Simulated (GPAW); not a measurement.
**Parameter sweep on InAgTe₂ (I-42d, 8 atoms in the cell)**

```xyz
8
Lattice="-3.2226 3.2226 6.3737 3.2226 -3.2226 6.3737 3.2226 3.2226 -6.3737" Properties=species:S:1:pos:R:3 pbc="T T T"
In     0.0000     0.0000     6.3737
In     3.2226     0.0000     3.1869
Ag     0.0000     0.0000     0.0000
Ag     0.0000     3.2226     3.1869
Te     1.5878     1.6113     1.5934
Te    -1.6113     1.6348     4.7803
Te     1.6348     1.6113     7.9672
Te     4.8338     1.5878    -1.5934
```

Base run A: PBE, GPAW PAW datasets PBE (gpaw-data 1.0.1) (GPAW 25.7.0), self-consistent single point.

Its settings: mode = pw; ecut = 600 eV; xc = PBE; kpts = 5 5 5; mesh shift (steps) = 0 0 0; occupations.name = methfessel-paxton; occupations.width = 0.136 eV; occupations.order = 1; nbands = -4; convergence.bands = -2; symmetry.symmorphic = false; symmetry.tolerance = 0.0005; maxiter = 100.

The starting cell comes from a database of computed structures (which also holds hypothetical and non-ambient phases and stackings), without a prior relaxation at this level. Its lattice was rescaled by a random factor within 2.5 % of one. Spin-orbit coupling is off. Run A's levels leave a gap of 0.216 eV at Γ, but the smearing is wide enough to fill the band edges partly.

ΔF is the free energy per atom less that of run A. 

Runs:
- B: occupations.width: 0.136 eV → 0.002 eV; nbands: -4 → -12; convergence.bands: -2 → default
- C: occupations.width: 0.136 eV → 0.01 eV; nbands: -4 → -12; convergence.bands: -2 → default
- D: occupations.width: 0.136 eV → 0.025 eV; nbands: -4 → -12; convergence.bands: -2 → default
- E: occupations.width: 0.136 eV → 0.05 eV; nbands: -4 → -12; convergence.bands: -2 → default
- F: occupations.width: 0.136 eV → 0.1 eV; nbands: -4 → -12; convergence.bands: -2 → default
- G: occupations.width: 0.136 eV → 0.15 eV; nbands: -4 → -12; convergence.bands: -2 → default
- H: occupations.width: 0.136 eV → 0.2 eV; nbands: -4 → -12; convergence.bands: -2 → default
- I: occupations.width: 0.136 eV → 0.3 eV; nbands: -4 → -12; convergence.bands: -2 → default
- J: occupations.width: 0.136 eV → 0.5 eV; nbands: -4 → -12; convergence.bands: -2 → default
- K: occupations.width: 0.136 eV → 0.8 eV; nbands: -4 → -12; convergence.bands: -2 → default

```tsv
run	ΔF (meV/atom)	pressure (GPa)	largest force (eV/Å)	TS (meV/atom)
A	0.00	2.18	0.148	-0.2
B	-0.04	2.17	0.141	0.0
C	-0.04	2.17	0.141	0.0
D	-0.04	2.17	0.151	0.0
E	-0.03	2.19	0.142	0.0
F	-0.02	2.18	0.159	0.0
G	0.02	2.18	0.148	-0.2
H	0.12	2.17	0.143	-0.6
I	0.61	2.16	0.142	-2.2
J	3.1	2.13	0.160	-8.6
K	11.8	2.00	0.144	-36.4
```

Run K against A: The free energy rises by 11.8 meV/atom, the pressure goes from 2.18 to 2.00 GPa and the largest force moves little (0.148 to 0.144 eV/Å).

Run F against A: The free energy stays essentially unchanged (within 1 meV/atom), the pressure stays at 2.18 GPa and the largest force goes from 0.148 to 0.159 eV/Å. The forces scatter between 0.141 and 0.160 eV/Å with no trend in the width, so this change is most likely noise from the loosely converged density and not an effect of smearing.
